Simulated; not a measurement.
The starting structures come from a database of crystals and need not be the phases stable at ambient conditions.

Crystal: LaF$_{3}$ (P6_3/mmc, not sure to be the ambient phase, 8 atoms a cell, 13.7 Å³ an atom); both levels run on this one cell.

Complex bands along the normal of (001) by the program (plane waves, PAW, no spin-orbit coupling). r2SCAN gives a gap of 6.80 eV and a slowest mid-gap decay of 0.491 1/Å.

Task: What does PBE give on the same cell, and what does that do to the current through 2 nm?

Result: Gap 5.95 eV, κ = 0.466 1/Å. The mid-gap transmission through 2 nm changes by exp(2 × 20 × (0.491 − 0.466)) = a factor of 2.7 against r2SCAN.

The program is an electronic-structure code.
